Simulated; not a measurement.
A structure of fcc Pd (1 1 0) on tetragonal BaTiO3 (1 0 1) (film strained to the substrate, started from cuts of the bulks and a machine-learned relaxation; slabs Ba5Ti5O15 and Pd16, which can lie off the formulas) off equilibrium:

```
CELL_PARAMETERS angstrom
      5.79184     0.00000    -0.11724
      0.00000     3.98572    -0.11648
      2.33944    -0.47350    27.05022
ATOMIC_POSITIONS crystal
  Ba 0.22586 0.96218 0.07534
  Ti 0.72476 0.46240 0.07898
  O  0.49360 0.45487 0.03681
  O  0.98304 0.45536 0.03643
  O  0.72692 0.96957 0.08981
  Ba 0.70838 0.99746 0.18838
  Ti 0.20807 0.49699 0.18644
  O  0.98231 0.48348 0.14295
  O  0.46328 0.48395 0.14324
  O  0.20736 0.00061 0.19786
  Ba 0.18499 0.03272 0.29824
  Ti 0.68551 0.53204 0.29616
  O  0.45838 0.51786 0.25303
  O  0.93938 0.51787 0.25277
  O  0.68364 0.03573 0.30762
  Ba 0.65569 0.06946 0.40730
  Ti 0.15587 0.57047 0.40682
  O  0.92962 0.55461 0.36289
  O  0.41003 0.55478 0.36288
  O  0.15274 0.07368 0.41735
  Ba 0.11744 0.11782 0.52360
  Ti 0.62166 0.60559 0.51235
  O  0.38909 0.59538 0.47137
  O  0.88030 0.59548 0.47141
  O  0.61876 0.11870 0.52312
  Pd 0.55440 0.21451 0.66131
  Pd 0.05433 0.21476 0.66093
  Pd 0.81935 0.69469 0.61435
  Pd 0.32410 0.69340 0.61428
  Pd 0.02321 0.26064 0.76270
  Pd 0.52285 0.26058 0.76262
  Pd 0.28617 0.73959 0.71314
  Pd 0.78675 0.73963 0.71323
  Pd 0.50992 0.30026 0.86378
  Pd 0.01092 0.30009 0.86386
  Pd 0.76440 0.78121 0.81338
  Pd 0.26445 0.78129 0.81352
  Pd 0.99264 0.32719 0.96170
  Pd 0.49747 0.32706 0.96157
  Pd 0.25532 0.81780 0.91429
  Pd 0.75489 0.81725 0.91377
```

Level of theory: PBE (plane waves to 420 eV, PAW). No spin–orbit coupling; the runs are not spin-polarised. Its k-point mesh 5×7×1, Fermi–Dirac width 0.05 eV.

### Question
What forces act on the atoms (eV/Å, in the order given), and what is the pressure?

### Answer
```csv
atom,Fx,Fy,Fz
Ba1,0.019,0.005,0.055
Ti2,-0.102,-0.014,-0.180
O3,-0.055,-0.249,-0.301
O4,0.074,-0.246,-0.336
O5,0.014,-0.005,0.126
Ba6,-0.017,0.017,0.175
Ti7,-0.085,0.000,-0.141
O8,0.057,0.019,0.074
O9,-0.003,0.015,0.003
O10,0.007,0.004,-0.060
Ba11,-0.016,0.010,0.129
Ti12,-0.040,0.001,-0.035
O13,0.024,0.013,0.038
O14,0.010,0.010,-0.018
O15,-0.009,0.011,-0.065
Ba16,-0.016,0.007,-0.113
Ti17,0.012,-0.030,-0.485
O18,0.000,0.023,0.087
O19,-0.027,0.019,0.091
O20,-0.009,0.042,0.181
Ba21,0.002,-0.005,-0.519
Ti22,0.041,-0.053,0.027
O23,-0.074,0.057,0.429
O24,0.059,0.055,0.438
O25,0.003,-0.007,0.114
Pd26,0.015,-0.025,-0.216
Pd27,0.021,-0.010,-0.285
Pd28,-0.080,-0.010,-0.355
Pd29,0.032,0.003,-0.287
Pd30,0.011,-0.001,0.125
Pd31,0.009,0.003,0.158
Pd32,0.001,-0.016,0.134
Pd33,0.017,-0.020,0.129
Pd34,0.013,-0.069,0.217
Pd35,-0.012,-0.063,0.234
Pd36,0.015,-0.002,-0.138
Pd37,0.011,-0.004,-0.140
Pd38,0.002,0.331,0.204
Pd39,0.101,0.341,0.242
Pd40,-0.033,-0.088,0.169
Pd41,0.007,-0.068,0.096
```

Pressure: -2.51 GPa.
